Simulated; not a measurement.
# A computed series for CdTe: pressure series

Base system: CdTe in the wurtzite structure (space group P6_3mc, No. 186; a = 4.583 Å, c = 7.516 Å; a cell from a computed database, its experimental status unchecked).

Cell and atoms are relaxed at each pressure.

Computed with DFT with PBEsol, PAW potentials and a 420 eV plane-wave cutoff, spin-orbit coupling left out.

| pressure (GPa) | volume per atom (Å³/atom) |
|---|---|
| -1 | 35.076 |
| 0 | 34.177 |
| 0.3 | 33.934 |
| 0.7 | 33.625 |
| 1.5 | 33.044 |
| 3 | ? |
| 5 | 31.028 |
| 7.5 | 29.921 |
| 10 | 28.987 |

Task: Fit the third-order Birch–Murnaghan form P(V) = (3B₀/2)[(V₀/V)^(7/3) − (V₀/V)^(5/3)]·[1 + (3/4)(B₀′ − 4)((V₀/V)^(2/3) − 1)] (squares taken in P) to the rows shown and predict the withheld row.

Result: Least squares on the printed values gives V₀ = 34.179 Å³/atom, B₀ = 41.2 GPa, B₀′ = 4.7; this predicts 32.097 Å³/atom, and the run gives 32.094 Å³/atom, 0.003 lower.

Load acts through the strain it causes; cell and atoms are relaxed under it. No phonon test of stability was made. Competing high-pressure phases were not computed. The base started in Cmc2_1 and relaxed to P6_3mc at this level. This is not the structure that CdTe has at room temperature and ambient pressure.
